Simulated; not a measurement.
C (I4_1/amd), the program with PBE, rigid bands: Condition of this run: biaxial stress in (001) of -11 GPa (compression positive) (the target of the relaxation). band gap 3.81 eV, N_c = 1.90e19 cm⁻³ and N_v = 7.30e18 cm⁻³ at 300 K, conductivity masses along x (a = (0.00, 1.79, 1.77) Å; b = (1.79, 0.00, 1.77) Å; c = (1.79, 1.79, 0.00) Å) of 0.295 mₑ (electrons) and 0.377 mₑ (holes). Take k_BT = 0.02585 eV.

Problem. Find the intrinsic carrier density and the intrinsic Fermi level.

Solution. n_i = √(N_c N_v) exp(−E_g/2k_BT) = 1.18e19 × exp(−73.69) = 1.2e-13 cm⁻³. The level lies (k_BT/2) ln(N_v/N_c) = -12 meV from mid-gap (positive towards the conduction band). Each 0.1 eV added to the gap lowers n_i by a factor of 6.9.

Problem. A film of it is 2 nm thick, with its normal along the direction named. Estimate the confinement energies in an infinite well.

Solution. ħ²π²/(2m t²) = 0.376 eV·nm²/(m/mₑ × t²) gives 319 meV for electrons and 249 meV for holes, so the gap would widen to about 4.38 eV. Finite barriers and nonparabolic bands lower this, and with several valleys or bands the heaviest mass along the normal sets the lowest level, not this average.

Problem. What built-in voltage has an abrupt junction with N_A = 1e16 and N_D = 1e18 cm⁻³, all dopants ionised?

Solution. V_bi = E_g/e − (k_BT/e) ln(N_c N_v/(N_A N_D)) = 3.81 − 0.02585 × 9.54 = 3.56 V. It follows the computed gap one for one.

Rigid, parabolic bands with the computed gap; masses take one relaxation time for all states. Spin-orbit coupling is left out. Geometry: cell and atoms relaxed with PBEsol.
